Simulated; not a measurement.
Given:

End structure of a Cu vacancy (surface) in a 3x3 cell of the 1x1 (100) surface of fcc Cu:

```xyz
35
Lattice="7.7004 0.0000 0.0000 0.0000 7.7004 0.0000 0.0000 0.0000 24.5000" Properties=species:S:1:pos:R:3 pbc="T T T"
Cu     1.2834     1.2834     9.5761
Cu     1.2834     3.8502     9.5761
Cu     1.2834     6.4170     9.5761
Cu     3.8502     1.2834     9.5761
Cu     3.8502     3.8502     9.5761
Cu     3.8502     6.4170     9.5761
Cu     6.4170     1.2834     9.5761
Cu     6.4170     3.8502     9.5761
Cu     6.4170     6.4170     9.5761
Cu     0.0000     0.0000    11.3455
Cu     0.0000     2.5638    11.3371
Cu     0.0000     5.1366    11.3371
Cu     2.5638     0.0000    11.3371
Cu     2.5644     2.5644    11.3329
Cu     2.5644     5.1359    11.3329
Cu     5.1366     0.0000    11.3371
Cu     5.1359     2.5644    11.3329
Cu     5.1359     5.1359    11.3329
Cu     1.2627     1.2627    13.1740
Cu     1.2863     3.8502    13.1554
Cu     1.2627     6.4377    13.1740
Cu     3.8502     1.2863    13.1554
Cu     3.8502     3.8502    13.1416
Cu     3.8502     6.4141    13.1554
Cu     6.4377     1.2627    13.1740
Cu     6.4141     3.8502    13.1554
Cu     6.4377     6.4377    13.1740
Cu     0.0000     2.5779    14.8915
Cu     0.0000     5.1225    14.8915
Cu     2.5779     0.0000    14.8915
Cu     2.5668     2.5668    14.9031
Cu     2.5668     5.1336    14.9031
Cu     5.1225     0.0000    14.8915
Cu     5.1336     2.5668    14.9031
Cu     5.1336     5.1336    14.9031
```

Set-up: 35 atoms, 5.3 Å thick at the start (thin: gaps and levels are the slab's own); mesh 4x4x1; 0.1 eV smearing; dipole correction on; 9 atoms held, the rest relaxed; start symmetry kept, larger cells not searched; no spin, no spin-orbit, no U.

Question: What is the computed formation energy against fcc Cu (PBE)?

Answer: 0.50 eV

Question: What work function of the top face does PBE give?

Answer: 4.42 eV

Question: Predict the change of the step from the bottom to the top vacuum level, against the clean slab from PBE.

Answer: -0.099 eV

Question: What change of the work function does PBE give?

Answer: -0.12 eV
